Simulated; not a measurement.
wurtzite CdSe, (0001) cell, strained to ZnSe -1.0% (held in plane at the lattice of ZnSe strained by -1 %): strain -8.57 and -8.57 % in plane, +7.31 % along the normal after relaxing.

```yaml
crystal:
  lattice:
    - [4.00710, 0.00000, 0.00000]
    - [-2.00355, 3.47025, 0.00000]
    - [0.00000, 0.00000, 7.67783]
  atoms:
    - { symbol: Cd, position: [0.33333, 0.66667, 0.01694] }
    - { symbol: Se, position: [0.33333, 0.66667, 0.35906] }
    - { symbol: Cd, position: [0.66667, 0.33333, 0.51694] }
    - { symbol: Se, position: [0.66667, 0.33333, 0.85906] }
```

Levels used, each named beside its values: PBE (plane waves to 420 eV, PAW); r2SCAN (plane waves to 500 eV, PAW); PBE with spin-orbit coupling (plane waves to 420 eV, PAW); HSE06 (plane waves to 420 eV, PAW). Geometries and values that name no level are of the first. Values not marked SOC have no spin–orbit coupling; PBE gaps are too small against experiment. Its k-point mesh 9×9×4, Fermi–Dirac width 0.01 eV. HSE06 ran on meshes of its own (6×6×3); its edges and gaps are taken over the mesh and over extra points off it, mostly where PBE has its edges.

All levels ran on one geometry.

```json
[
 {"level": "PBE", "mesh": "9×9×4", "gap (eV)": "under 0.05", "valence edge over the mean potential (eV)": "–", "conduction edge (eV)": "–"},
 {"level": "r2SCAN", "mesh": "9×9×4", "gap (eV)": "0.47", "valence edge over the mean potential (eV)": "1.21", "conduction edge (eV)": "1.68"},
 {"level": "HSE06", "mesh": "6×6×3", "gap (eV)": "0.90", "valence edge over the mean potential (eV)": "0.94", "conduction edge (eV)": "1.84"},
 {"level": "PBE+SOC", "mesh": "9×9×4", "gap (eV)": "under 0.05", "valence edge over the mean potential (eV)": "–", "conduction edge (eV)": "–"}
]
```
